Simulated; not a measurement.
MgO (I4/mmm), PBEsol, rigid bands: Condition of this run: biaxial stress xx = yy = -2 GPa (compression positive) (the target of the relaxation). band gap 4.53 eV, N_c = 5.17e18 cm⁻³ and N_v = 2.31e20 cm⁻³ at 300 K, conductivity masses along x (a = (0.00, 2.12, 2.10) Å; b = (2.12, 0.00, 2.10) Å; c = (2.12, 2.12, 0.00) Å) of 0.345 mₑ (electrons) and 2.31 mₑ (holes). Take k_BT = 0.02585 eV.

A film of it is 5 nm thick, with its normal along the direction named. Estimate the confinement energies in an infinite well.

ħ²π²/(2m t²) = 0.376 eV·nm²/(m/mₑ × t²) gives 43.6 meV for electrons and 6.51 meV for holes, so the gap would widen to about 4.58 eV. Finite barriers and nonparabolic bands lower this, and with several valleys or bands the heaviest mass along the normal sets the lowest level, not this average.

Find the intrinsic carrier density and the intrinsic Fermi level.

n_i = √(N_c N_v) exp(−E_g/2k_BT) = 3.46e19 × exp(−87.61) = 3.1e-19 cm⁻³. The level lies (k_BT/2) ln(N_v/N_c) = 49 meV from mid-gap (positive towards the conduction band). Each 0.1 eV added to the gap lowers n_i by a factor of 6.9.

What thermal injection velocity √(2k_BT/πm) limits a ballistic channel along the direction named?

9.16e6 cm/s for electrons and 3.54e6 cm/s for holes, a ratio of √(m_h/m_e) = 2.59, for dilute carriers.

Rigid, parabolic bands with the computed gap; masses take one relaxation time for all states. Spin-orbit coupling is left out.
